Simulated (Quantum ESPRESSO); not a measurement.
Sensitivity of a calculation on SrCuGe (P-6m2, 3 atoms in the cell) to its settings

```yaml
crystal:
  lattice:
    - [4.15406, 0.00000, 0.00000]
    - [-2.07703, 3.59752, 0.00000]
    - [0.00000, 0.00000, 4.67023]
  atoms:
    - { symbol: Sr, position: [0.66667, 0.33333, 0.00000] }
    - { symbol: Cu, position: [0.00000, 0.00000, 0.50000] }
    - { symbol: Ge, position: [0.33333, 0.66667, 0.50000] }
```

Base run A: PBEsol, PSlibrary PAW (PBE) pseudopotentials (Quantum ESPRESSO 7.5), self-consistent single point.

Its settings: ecutwfc = 50 Ry; ecutrho = 350 Ry; occupations = smearing; smearing = mp; degauss = 0.0073499 Ry; input_dft = pbesol; K_POINTS = automatic 7 7 6 0 0 0; conv_thr = 1e-09 Ry.

The starting cell comes from a database of computed structures (which also holds hypothetical and non-ambient phases and stackings), without a prior relaxation at this level. Spin polarisation is off.

ΔF is the free energy per atom less that of run A. 

Run A gave: pressure (GPa) -1.17; k-points 32.

Runs:
- B: parallel starting moments (0 0.05 0 μB); nspin: default → 2
- C: degauss: 0.0073499 Ry → 0.02205 Ry
- D: lattice scaled by 0.985
- E: ecutwfc: 50 Ry → 45 Ry; ecutrho: 350 Ry → 315 Ry
- F: nosym: default → true
- G: occupations: smearing → tetrahedra_opt; smearing: mp → default; degauss: 0.0073499 Ry → default
- H: mixing_beta: default → 0.1
- I: mixing_ndim: default → 12
- J: conv_thr: 1e-09 Ry → default
- K: startingwfc: default → random

Question: What does run D change against A?

Answer: The free energy goes up by 3.3 meV/atom and the pressure goes from -1.17 to 1.68 GPa. Part of the energy rise is a basis-set artefact: at the same cutoff the smaller cell has fewer plane waves, and run E shows that the energy isn't converged with the cutoff.

Question: What does run J change against A?

Answer: The free energy is nearly the same (within 1 meV/atom) and the pressure goes from -1.17 to -1.04 GPa.

Question: What does run G change against A?

Answer: The free energy goes up by 3.0 meV/atom and the pressure stays near -1.12 GPa while the zz stress (positive for compression) goes from -1.42 to -2.05 GPa. Much of this comes from the coarse 7×7×6 k-mesh: on a dense mesh, tetrahedra and a small smearing should nearly agree.

```csv
run,ΔF (meV/atom),pressure (GPa),k-points
A,0.00,-1.17,32
B,0.12,-1.17,32
C,-1.49,-1.16,32
D,3.3,1.68,32
E,8.4,-1.22,32
F,0.00,-1.16,148
G,3.0,-1.12,32
H,0.00,-1.17,32
I,0.00,-1.17,32
J,0.00,-1.04,32
K,0.00,-1.17,32
```
